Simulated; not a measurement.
## Several settings converged on a (110) slab of CuZn (cut from a parent of space group no. 221; 10 atoms in the cell)

```yaml
crystal:
  lattice:
    - [2.94115, 0.00000, 0.00000]
    - [0.00000, 4.15941, 0.00000]
    - [0.00000, 0.00000, 22.31878]
  atoms:
    - { symbol: Zn, position: [0.50000, 0.25000, 0.31364] }
    - { symbol: Cu, position: [0.00000, 0.75000, 0.31364] }
    - { symbol: Zn, position: [0.50000, 0.75000, 0.40682] }
    - { symbol: Cu, position: [0.00000, 0.25000, 0.40682] }
    - { symbol: Zn, position: [0.50000, 0.25000, 0.50000] }
    - { symbol: Cu, position: [0.00000, 0.75000, 0.50000] }
    - { symbol: Zn, position: [0.50000, 0.75000, 0.59318] }
    - { symbol: Cu, position: [0.00000, 0.25000, 0.59318] }
    - { symbol: Zn, position: [0.50000, 0.25000, 0.68636] }
    - { symbol: Cu, position: [0.00000, 0.75000, 0.68636] }
```

Base method: PBE, PAW files (plane waves).

Base settings: basis.ecutwfc = 420 eV; kpoints.mp_grid.grid = 5 4 1; hamiltonian.xc = pbe; hamiltonian.pseudopotentials = {kind: paw} (the program's default PAW files); scf.occupations.method = gaussian; scf.occupations.width = 0.1 eV.

The count of work is k-points × plane waves × bands × iterations; it is no time. 

**The vacuum**

The mesh stays at the base's, so the ladder's end is converged at best in this setting alone.

Only quantities that move along the ladder and can be compared are tabulated.

| vacuum between outermost atoms (Å) | free energy less the last step's (meV/atom) | largest difference of a force vector from the last step's (eV/Å) | count of work / last |
|---|---|---|---|
| 3.0 | -61.09 | 0.542 | 0.32 |
| 4.0 | -19.12 | 0.138 | 0.30 |
| 5.0 | -5.68 | 0.036 | 0.35 |
| 6.0 | -1.14 | 0.018 | 0.37 |
| 7.0 | -0.32 | 0.005 | 0.37 |
| 8.0 | -0.08 | 0.002 | 0.40 |
| 10.0 | 0.00 | 0.000 | 0.44 |
| 12.0 | 0.00 | 0.000 | 0.49 |
| 14.0 | -0.01 | 0.000 | 0.54 |
| 17.0 | 0.00 | 0.000 | 0.61 |
| 20.0 | 0.00 | 0.000 | 0.68 |
| 25.0 | 0.00 | 0.000 | 0.81 |
| 30.0 | 0.00 | 0.000 | 1.0 |

Smallest vacuum between outermost atoms (Å) that holds the free energy within 0.5 meV/atom of the last step, with all finer ones: 7.0, at 0.37 of the last step's count of work; the step before is off by 1.1 meV/atom.

Smallest vacuum between outermost atoms (Å) that holds the forces within 0.02 eV/Å of the last step, with all finer ones: 6.0, at 0.37 of the last step's count of work; the step before is off by 0.036 eV/Å.

**The plane-wave cutoff**

The mesh stays at the base's, so the ladder's end is converged at best in this setting alone.

Only quantities that move along the ladder and can be compared are tabulated.

| basis.ecutwfc | free energy less the last step's (meV/atom) | largest difference of a force vector from the last step's (eV/Å) | count of work / last |
|---|---|---|---|
| 210 eV | 5858.84 | 0.252 | 0.13 |
| 250 eV | 1265.98 | 0.131 | 0.15 |
| 295 eV | 170.84 | 0.063 | 0.19 |
| 355 eV | 7.85 | 0.005 | 0.28 |
| 420 eV | 3.42 | 0.002 | 0.35 |
| 505 eV | 0.66 | 0.001 | 0.47 |
| 630 eV | 0.18 | 0.000 | 0.65 |
| 840 eV | 0.00 | 0.000 | 1.0 |

Coarsest basis.ecutwfc that holds the free energy within 5 meV/atom of the last step, with all finer ones: 420 eV, at 0.35 of the last step's count of work; the step before is off by 7.9 meV/atom.

Coarsest basis.ecutwfc that holds the forces within 0.02 eV/Å of the last step, with all finer ones: 355 eV, at 0.28 of the last step's count of work; the step before is off by 0.063 eV/Å.

On the base run: the starting cell has typed, rounded lattice constants, without a prior relaxation at this level. The slab is cut from that crystal, and its faces are unrelaxed. Its lattice was rescaled by up to half a per cent. Spin polarisation is off. Without a gap this mesh is coarse (it stands for a supercell whose shortest in-plane vector is 15 Å).

Keys are those of the program.
